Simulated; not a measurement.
Data:

```
SnSe
1.0
    5.02227     0.00000     0.00000
   -2.51113     4.34941     0.00000
    0.00000     0.00000     5.98806
Sn Se
2 2
Direct
  0.33333   0.66667   0.94056
  0.66667   0.33333   0.44056
  0.33333   0.66667   0.43424
  0.66667   0.33333   0.93424
```

No spin polarisation.

The values are results of PBEsol, scalar-relativistic without spin-orbit coupling, not measurements. k-mesh 8×8×6 (Γ-centred); smearing 0.05 eV (Fermi–Dirac).

Question: Predict the band gap, width of the top valence band and gap character.

Answer: 
```json
{
 "band_gap": "0.31 eV",
 "width_of_the_top_valence_band": "2.67 eV",
 "gap_character": "direct at H"
}
```

Semilocal Kohn–Sham gaps tend to fall short of experiment. This hexagonal cell is hypothetical: it was made by putting Sn in place of Cd in wurtzite CdSe and relaxing, and its stability was not tested. SnSe itself is orthorhombic at ambient conditions.
